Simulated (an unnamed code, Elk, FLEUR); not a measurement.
# LuTlSe2 (R-3m, 4 atoms in the cell) computed with different codes at matched settings

Self-consistent single point.

```xyz
4
Lattice="2.0395 1.1775 7.7383 -2.0395 1.1775 7.7383 0.0000 -2.3551 7.7383" Properties=species:S:1:pos:R:3 pbc="T T T"
Lu     0.0000     0.0000     0.0000
Tl     0.0000     0.0000    11.6075
Se     0.0000     0.0000    17.0198
Se     0.0000     0.0000     6.1952
```

Shared settings, as the unnamed code writes them: kpoints.mp_grid.grid = 3 3 3; scf.occupations.method = fermi_dirac; scf.occupations.width = 0.02 eV. Potentials and cutoffs stand in the table.

| code | model | largest force (eV/Å) | gap on the mesh (eV) | cutoff |
|---|---|---|---|---|
| unnamed code | PBEsol, PAW files made with PBE | 0.012 | 1.594 | default |
| FLEUR | PBEsol, all-electron FLAPW (FLEUR), scalar-relativistic valence | 0.021 | 1.651 | Kmax 4.1 1/bohr |
| Elk | PBEsol, all-electron FP-LAPW, Elk's shipped species files, default APW+lo basis | – | 1.588 | default |

A dash marks a value that a program does not give, or that is left out as unsure.

Gaps are read on the mesh. Another mesh or the band path gives a smaller gap, so these values are not converged in the mesh.

On the unnamed code's run: spin-orbit coupling is off.

The spread over the programs that give each value: largest force within 0.009 eV/Å; gap on the mesh within 0.063 eV.

FLEUR and Elk treat all electrons, but the usual bases taken here (sphere radii, linearisation, local orbitals, empty states) were not tested for convergence, so the values are no reference for the others.

On the base mesh (6 6 6) the same programs gave: the unnamed code largest force 0.074 eV/Å, gap on the mesh 0.890 eV; Elk gap on the mesh 0.886 eV; FLEUR gap on the mesh 0.935 eV.

The values differ from the base mesh's, so the mesh still matters here: the table compares the programs at equal settings.

The starting cell comes from a database of computed structures (which also holds hypothetical and non-ambient phases and stackings), without a prior relaxation at this level.

Keys are those of the unnamed code.
